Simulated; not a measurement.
Worked example: dielectric-response calculation of ZrSeS (P3m1, 3 atoms in the cell).

Method: LDA (PW92), default PAW files made with PBE (plane waves).

```xyz
3
Lattice="3.7613 0.0000 0.0000 -1.8806 3.2574 0.0000 0.0000 0.0000 6.2535" Properties=species:S:1:pos:R:3 pbc="T T T"
Zr     0.0000     0.0000     0.0782
Se     1.8806     1.0858     4.7113
S      0.0000     2.1716     1.4640
```

Reference input (self-consistent single point, DFT, LDA (PW92), plane waves, default PAW files made with PBE): basis.ecutwfc = 420 eV; kpoints.mp_grid.grid = 8 8 4; hamiltonian.xc = lda; hamiltonian.pseudopotentials = {kind: paw} (the program's default PAW files); scf.occupations.method = fermi_dirac; scf.occupations.width = 0.02 eV. This run's input differs from it in these lines:

Input:
```diff
@@ -10,3 +10,3 @@
 basis:
-  ecutwfc: 420.0 eV
+  ecutwfc: 545.0 eV
 kpoints:
@@ -17,7 +17,4 @@
 scf:
-  occupations: { method: fermi_dirac, width: 0.02 eV }
-output:
-  forces: true
-  eigenvalues: true
-  stress: true
+  occupations: { method: fixed }
+dielectric: {}
```

The program printed (abridged):

```
SCF iter   1: F=—  HF=-10334.549739 eV  |F-HF|=—  |Δ(HF+E_count)|=         —  Δρ=5.81e-3  dr2=3.38e-2  ethr=1.77e-3  ⟨swp⟩=4.3  Hψ=6809  notcnv=0  defer=78
all-band conjugate gradients solve this SCF's bands
preconditioner: auto → Resta (q_TF=auto, 2.383 Å⁻¹)
SCF iter   2: F=—  HF=-10334.543372 eV  |F-HF|=—  |Δ(HF+E_count)|=   6.37e-3  Δρ=2.77e-3  dr2=3.38e-3  ethr=9.95e-5  ⟨swp⟩=2.0  Hψ=2418  notcnv=0  defer=156
   [... lines left out ...]
SCF iter   7: F=—  HF=-10334.542781 eV  |F-HF|=—  |Δ(HF+E_count)|=   4.62e-7  Δρ=7.03e-6  dr2=6.38e-8  ethr=2.58e-9  ⟨swp⟩=2.0  Hψ=2878  notcnv=0
SCF iter   8: F=—  HF=-10334.542781 eV  |F-HF|=—  |Δ(HF+E_count)|=   2.69e-8  Δρ=1.85e-6  dr2=3.90e-9  ethr=1.88e-10  ⟨swp⟩=2.0  Hψ=2884  notcnv=0
SCF iter   9: F=—  HF=-10334.542781 eV  |F-HF|=—  |Δ(HF+E_count)|=   1.84e-9  Δρ=4.42e-7  dr2=2.71e-10  ethr=1.15e-11  ⟨swp⟩=2.2  Hψ=2068  notcnv=0
SCF iter  10: F=-10334.542781 eV  HF=-10334.542781 eV  |F-HF|=3.64e-12  |Δ(HF+E_count)|=  1.24e-10  Δρ=1.20e-7  dr2=1.33e-11  ethr=1.00e-12  ⟨swp⟩=2.8  Hψ=4040  notcnv=0
SCF 1 converged in 10 iterations: F = -10334.542781 eV  dr2 = 1.33e-11
DFPT response loops at Γ: preconditioner auto → Resta (q_TF=auto, 2.383 Å⁻¹)  ε∞=10.0 (no band partly filled) …
── the response to a field inside a basis, on 14×14×8 k-points: an SCF that follows is theirs, and a resumed run solves both again ──
Crystal: 3 atoms, lattice volume = 76.617 Å³
Bands: 18, of which v1, the nominal top of the filled ones, is band 17 counted from 1 (16 counted from 0)
k-points: 420 of 1568 (irreducible under 2 space group operations, time reversal used)
Initial density: handed on by an earlier stage of this run
   [... lines left out ...]
Free energy (F): -10334.542781 eV
Fermi energy:    7.017762 eV
   [... lines left out ...]
         0.00000   -0.00000   -0.69394
    site 2:
        -3.78853    0.00000    0.00000
         0.00000   -3.78853    0.00000
         0.00000    0.00000   -0.93265
  Z* charge neutrality: 2.688e-3 e pre-enforcement
  solved inside a basis spanned on kpoints, on 14×14×8 k-points, its susceptibility summed on 16×16×10 …
```

The run took 14 iterations in all over two self-consistent solutions, the first of which converged in 10; the second was on the denser mesh for the response.

Summary of the result:
| Item | Result |
|---|---|
| Free energy E − TS (on the zero of these files) | -10334.5428 eV |
| Top of the valence band (on the code's own zero) | 7.02 eV |
| Gap on the k-point mesh | 0.59 eV |
| ε∞ at this k-point mesh, which may be far from converged in small-gap cells (xx, yy, zz) | 13.9, 13.9, 5.54 |
| Born charges at this mesh (mean of the diagonal, e) | Zr 5.41, Se -2.57, S -2.84 |

The starting cell comes from a database of computed structures (which also holds hypothetical and non-ambient phases and stackings), without a prior relaxation at this level. Its lattice was rescaled by up to half a per cent.

Cost on one core of a shared machine: roughly 5 min.
